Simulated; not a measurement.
A computed series for ZrO2: response to strain

The reference is ZrO₂ (space group Pca2_1, No. 29; a = 5.324 Å, b = 5.098 Å, c = 5.128 Å).

Strains are applied to the cell and any free atomic positions relax.

The values are results of PBE, PAW, 420 eV (without spin-orbit coupling), not measurements.

Notes on the quantities. pressure: mean of the normal stresses, compression positive.

```json
[
 {"isotropic strain (%)": "-2.92", "pressure (GPa)": "19.9"},
 {"isotropic strain (%)": "-0.45", "pressure (GPa)": "2.6"},
 {"isotropic strain (%)": "0", "pressure (GPa)": "0.0"},
 {"isotropic strain (%)": "0.3", "pressure (GPa)": "?"},
 {"isotropic strain (%)": "0.45", "pressure (GPa)": "-2.4"}
]
```

Task: Fit P = P₀ − Bδ + Cδ² with δ = (1 + ε)³ − 1 to the rows shown and predict the withheld row.

Result: Least squares on the printed values gives P₀ = 0.0 GPa, B = 185 GPa (at held cell shape), C = 572 GPa (largest residual 0.0 GPa); this predicts -1.6 GPa, and the run gives -1.6 GPa, in agreement.

No phonon test of stability was made. This is not the structure that ZrO2 has at room temperature and ambient pressure.
